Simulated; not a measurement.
Sc on the 1x1 (100) surface of rock-salt ZrN (cut with top plane N + Zr), one in a 2x1 cell, energies for each (21.1 Å²). The cell's short side is 3.2 Å, so the Sc atoms stand in close rows and aren't isolated. Energies are against an atom of hcp Sc, without zero-point or thermal terms; each row is named by its start.

All values below come from PBE (plane waves to 420 eV, PAW).

Model: 17-atom slab, 7.0 Å thick at the start under the adsorbate (thin: gaps and levels are the slab's own), 5x10x1 mesh, Fermi-Dirac 0.1 eV, dipole correction, 8 atoms held, the rest relaxed; each run with such symmetry as its start has; no spin, no spin-orbit, no U, no dispersion correction.

A negative adsorption energy means that the adsorbate is more stable on the surface than in its reference. Heights count from the host atoms within 0.3 Å of the top one.

```tsv
starting site	E_ads (eV)	height (Å)	nearest host atom (Å)	bonded to	Δ work function (eV)	lateral drift (Å)
top N	0.54	2.15	N 2.10	N + 4 Zr	0.48	0.0
top Zr	2.57	3.24	Zr 3.21	Zr	0.83	0.0
hollow N-N-Zr-Zr	1.44	2.17	N 2.64	2 N + 2 Zr	0.93	0.0
bridge N-Zr (span 2.3 Å)	0.54	2.15	N 2.10	N + 4 Zr	0.48	1.1
```
